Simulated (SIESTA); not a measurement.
# Convergence study of shifted k-point meshes for AgCl (I4mm, 2 atoms in the cell)

```yaml
crystal:
  lattice:
    - [0.00000, 2.76112, 2.76112]
    - [2.76112, 0.00000, 2.76112]
    - [2.76112, 2.76112, 0.00000]
  atoms:
    - { symbol: Ag, position: [0.00905, 0.00905, 0.99095] }
    - { symbol: Cl, position: [0.50000, 0.50000, 0.50000] }
```

Method: GGA PBE, numerical atomic orbitals DZP, PseudoDojo PBE standard norm-conserving potentials (rewritten from UPF to PSML) run with SIESTA.

Base settings: XC.functional = GGA; XC.authors = PBE; potentials = PseudoDojo PBE standard; PAO.BasisSize = DZP; PAO.EnergyShift = 0.01 Ry; MeshCutoff = 300 Ry; kgrid.MonkhorstPack = 8 8 8; OccupationFunction = FD; ElectronicTemperature = 0.02 eV; MaxSCFIterations = 150.

Shifted meshes do not hold Γ, so a gap read on them misses any band edge there.

Only quantities that move along the ladder and can be compared are tabulated.

Core times come from one kind of shared machine, to one figure; runs under 30 s give none.

The starting cell has typed, rounded lattice constants, without a prior relaxation at this level. Its lattice was rescaled by up to half a per cent. One atom was moved a little off its site on purpose. Values carry the incompleteness of an atom-centred basis.

| kgrid.MonkhorstPack | free energy less the last step's (meV/atom) | largest difference of a force vector from the last step's (eV/Å) | gap on the mesh (eV) | core time / last (rough) |
|---|---|---|---|---|
| 2 2 2 shifted by 0.5 0.5 0.5 | 11.41 | 0.031 | 3.938 | – |
| 3 3 3 shifted by 0.5 0.5 0.5 | -0.07 | 0.009 | 2.251 | – |
| 4 4 4 shifted by 0.5 0.5 0.5 | 0.00 | 0.000 | 2.059 | – |
| 5 5 5 shifted by 0.5 0.5 0.5 | 0.00 | 0.000 | 1.606 | – |
| 6 6 6 shifted by 0.5 0.5 0.5 | 0.00 | 0.000 | 1.576 | – |
| 7 7 7 shifted by 0.5 0.5 0.5 | 0.00 | 0.000 | 1.388 | – |
| 8 8 8 shifted by 0.5 0.5 0.5 | 0.00 | 0.000 | 1.390 | – |
| 9 9 9 shifted by 0.5 0.5 0.5 | 0.00 | 0.000 | 1.292 | – |
| 10 10 10 shifted by 0.5 0.5 0.5 | 0.00 | 0.000 | 1.301 | – |
| 11 11 11 shifted by 0.5 0.5 0.5 | 0.00 | 0.000 | 1.241 | 0.2 |
| 12 12 12 shifted by 0.5 0.5 0.5 | 0.00 | 0.000 | 1.251 | 0.2 |
| 13 13 13 shifted by 0.5 0.5 0.5 | 0.00 | 0.000 | 1.212 | 0.2 |
| 15 15 15 shifted by 0.5 0.5 0.5 | 0.00 | 0.000 | 1.193 | 0.4 |
| 16 16 16 shifted by 0.5 0.5 0.5 | 0.00 | 0.000 | 1.201 | 0.4 |
| 18 18 18 shifted by 0.5 0.5 0.5 | 0.00 | 0.000 | 1.187 | 0.6 |
| 20 20 20 shifted by 0.5 0.5 0.5 | 0.00 | 0.000 | 1.177 | 0.9 |
| 22 22 22 shifted by 0.5 0.5 0.5 | 0.00 | 0.000 | 1.170 | 1 |

Coarsest kgrid.MonkhorstPack that holds the forces within 0.02 eV/Å of the last step, with all finer ones: 3 3 3 shifted by 0.5 0.5 0.5; the step before is off by 0.031 eV/Å.

Coarsest kgrid.MonkhorstPack that holds the free energy within 5 meV/atom of the last step, with all finer ones: 3 3 3 shifted by 0.5 0.5 0.5; the step before is off by 11 meV/atom.

The gap on the mesh jumps up and down from mesh to mesh; it is no smooth measure of convergence.
